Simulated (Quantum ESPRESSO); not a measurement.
Troubleshooting Quantum ESPRESSO: a failed run on Rb3Sn (Fm-3m, 4 atoms in the cell). The aim is a self-consistent single point with DFT, PBEsol, plane waves, PseudoDojo standard norm-conserving (PBESOL) pseudopotentials.

Cell that was meant: a = 6.5882 Å, b = 6.5882 Å, c = 6.5882 Å, α = 60.00°, β = 60.00°, γ = 60.00°.

Part of the input:

```fortran
   occupations = 'smearing'
   smearing = 'methfessel-paxton'
   degauss = 0.0073499
   conv_thr = 1e-10
/
&electrons
/
ATOMIC_SPECIES
Rb    85.4678  Rb.upf
Sn   118.7100  Sn.upf
```

The program printed (abridged):

```
     This program is part of the open-source Quantum ESPRESSO suite
     for quantum simulation of materials; please cite

 %%%%%%%%%%%%%%%%%%%%%%%%%%%%%%%%%%%%%%%%%%%%%%%%%%%%%%%%%%%%%%%%%%%%%%%%%%%%%%
     Error in routine  read_namelists (1):
      bad line in namelist &system: "   conv_thr = 1e-10" (error could be in the previous line)
 %%%%%%%%%%%%%%%%%%%%%%%%%%%%%%%%%%%%%%%%%%%%%%%%%%%%%%%%%%%%%%%%%%%%%%%%%%%%%%

     stopping ...
```

### Question
Read the log: what does the program object to, and what is the fix?

### Answer
The fault is a keyword in the wrong namelist. Each namelist knows its own keys alone. To fix it, move `conv_thr` from `&system` to `&electrons`. The program stopped before any SCF iteration.

An input that runs soundly differs in these lines (not the only fix; some lines may just follow from the change or write a value another way):
```diff
    degauss = 0.0073499
-   conv_thr = 1e-10
 /
 &electrons
+   conv_thr = 1e-10
 /
```

With that input, the run (without spin polarisation) converged in 9 iterations: free energy E − TS -4348.0687 eV; Fermi level (on the code's own zero) 4.29 eV; pressure -0.61 GPa (DFT, PBEsol, plane waves, PseudoDojo standard norm-conserving (PBESOL) pseudopotentials).

On the sound input: the starting cell comes from a database of computed structures (which also holds hypothetical and non-ambient phases and stackings), without a prior relaxation at this level.
